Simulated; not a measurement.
## Pressure series in Li2O

The reference is Li₂O in the anti-CdI2 type structure (space group P-3m1, No. 164; a = 3.053 Å, c = 3.460 Å).

Cell and atoms are relaxed at each pressure.

Computed with PBE-D3(BJ) (PAW; 420 eV plane waves; without spin-orbit coupling).

Candidates:
(a) P = 7 GPa
(b) P = −2 GPa
(c) P = −1 GPa
(d) P = 100 GPa

Before the change:

```
Property   Result
---------  ------
C/a ratio   1.133
```

### Question
Order them by c/a ratio, lowest first.

### Answer
(d) P = 100 GPa (0.898), (a) P = 7 GPa (1.034), (c) P = −1 GPa (1.166), (b) P = −2 GPa (1.224)

No symmetry-breaking start was tried, so stability is untested. The cell may lie outside the range where this phase exists. Li2O in this structure type is a model phase that may not exist.
